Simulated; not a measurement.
Start from KPH2SO3 (space group Cm, No. 8; a = 6.500 Å, b = 6.266 Å, c = 5.934 Å, α = 90.00°, β = 109.55°, γ = 90.00°).

Now apply this change: every P is replaced by Sb; the structure is relaxed again.

Levels (PAW): PBEsol (420 eV, without spin-orbit coupling); r2SCAN (500 eV, no SOC); HSE06 (420 eV, no spin-orbit coupling).

One geometry, relaxed with PBEsol, under each level:

| level | band gap | lowest conduction level above the VBM at special points | pressure |
|---|---|---|---|
| PBEsol | 2.33 eV | Γ 2.33 eV; V₂ 3.14 eV; A 3.41 eV; C₂ 3.53 eV | 0.00 GPa |
| r2SCAN | (withheld) | (withheld) | (withheld) |
| HSE06 | 3.68 eV | Γ 3.68 eV; V₂ 4.57 eV; A 4.84 eV | – |

### Question
Give the withheld r2SCAN results.

### Answer

- r2SCAN, band gap: 2.86 eV
- r2SCAN, lowest conduction level above the VBM at special points: Γ 2.86 eV; V₂ 3.67 eV; A 3.93 eV; C₂ 4.07 eV
- r2SCAN, pressure: -0.86 GPa

Single points use the geometry relaxed with PBEsol. Their cutoffs differ, which shifts pressures a little. With Sb present, leaving out spin-orbit coupling can change the band edges. No phonon test of stability was made. As relaxed here, KSbH2SO3 is a hypothetical phase, not in the database extracts checked.
